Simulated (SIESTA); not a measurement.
# A short convergence ladder for ScSi₂Ni₂ (I4mm, 5 atoms in the cell)

```yaml
crystal:
  lattice:
    - [-1.89698, 1.89698, 4.73090]
    - [1.89698, -1.89698, 4.73090]
    - [1.89698, 1.89698, -4.73090]
  atoms:
    - { symbol: Sc, position: [0.00528, 0.00528, 0.00000] }
    - { symbol: Si, position: [0.62206, 0.62206, 0.00000] }
    - { symbol: Si, position: [0.37794, 0.37794, 0.00000] }
    - { symbol: Ni, position: [0.25000, 0.75000, 0.50000] }
    - { symbol: Ni, position: [0.75000, 0.25000, 0.50000] }
```

Base method: SIESTA with GGA PBEsol, numerical atomic orbitals DZP, PseudoDojo PBEsol standard norm-conserving potentials (rewritten from UPF to PSML).

Base settings: XC.functional = GGA; XC.authors = PBEsol; potentials = PseudoDojo PBEsol standard; PAO.BasisSize = DZP; PAO.EnergyShift = 0.005 Ry; MeshCutoff = 300 Ry; kgrid.MonkhorstPack = 4 4 4; OccupationFunction = FD; ElectronicTemperature = 100 meV; MaxSCFIterations = 150.

Core times come from one kind of shared machine, to one figure; runs under 30 s give none.

**The cutoff of the real-space grid**

The second cell is the first with its lattice scaled by 0.98.

The k-point mesh stays at the base's, so the ladder's end is converged at best in this setting alone.

Only quantities that move along the ladder and can be compared are tabulated.

```tsv
MeshCutoff	free energy less the last step's (meV/atom)	energy of the compressed cell less the first (meV/atom)	pressure (GPa)	largest difference of a force vector from the last step's (eV/Å)	core time / last (rough)
135 Ry (151 Ry used)	-109.58	35.98	1.93	0.020	0.3
165 Ry (166 Ry used)	-29.73	27.46	0.24	0.005	0.4
300 Ry (317 Ry used)	-19.73	34.81	0.07	0.006	0.3
720 Ry (765 Ry used)	0.00	24.53	-0.38	0.000	1
```

Coarsest MeshCutoff that holds the energy of the compressed cell less the first within 2 meV/atom: not settled: the last two steps still differ by 10 meV/atom, over half the tolerance, so the ladder does not show it.

State of the pressure at the end of the ladder: still drifting one way, by 0.62 GPa over the last two steps, so the last step is no safe reference.

Coarsest MeshCutoff that holds the forces within 0.01 eV/Å: not settled: the last two steps still differ by 0.006 eV/Å, over half the tolerance, so the ladder does not show it.

On the base run: the starting cell comes from a database of computed structures (which also holds hypothetical and non-ambient phases and stackings), without a prior relaxation at this level. Its lattice was rescaled by up to half a per cent. One atom was moved a little off its site on purpose. Spin polarisation is off. Values carry the incompleteness of an atom-centred basis. Without a gap this k-point mesh is coarse (it stands for a supercell whose shortest vector is 15 Å).

Left out of this page: 1 run of the series unsound by tests on forces, stress, charge or solver warnings.
